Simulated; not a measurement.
The reference is Cu$_{3}$N (space group Pm-3m, No. 221; a = 3.7649 Å).

It is then changed as follows: a negative pressure, −1 GPa.

Levels (PAW): PBEsol (420 eV, no spin-orbit coupling); r2SCAN (500 eV, no spin-orbit coupling); HSE06 (420 eV, no spin-orbit coupling).

One geometry, relaxed with PBEsol, under each level:

Notes on the quantities. hole mass: degenerate bands, along [100].

```csv
level,band gap,hole mass,pressure
PBEsol,zero,–,-1.0 GPa
r2SCAN,0.20 eV,"0.13, 0.13, 1.9 mₑ (at R)",1.4 GPa
HSE06,0.82 eV,–,–
```

Single points use the geometry relaxed with PBEsol. Their cutoffs differ, which shifts pressures a little. HSE06 was sampled on its mesh, a few special points and the semilocal edge points, so its gap is an upper bound. Load acts through the strain it causes; cell and atoms are relaxed under it. Effective masses come from finite differences of ±0.01 Å⁻¹. Stability against distortions was not tested. The final runs are not spin-polarised. Gaps under 0.05 eV, about the width of the smearing, are given as zero. The zero or small gap of Cu3N can change with the level of theory.
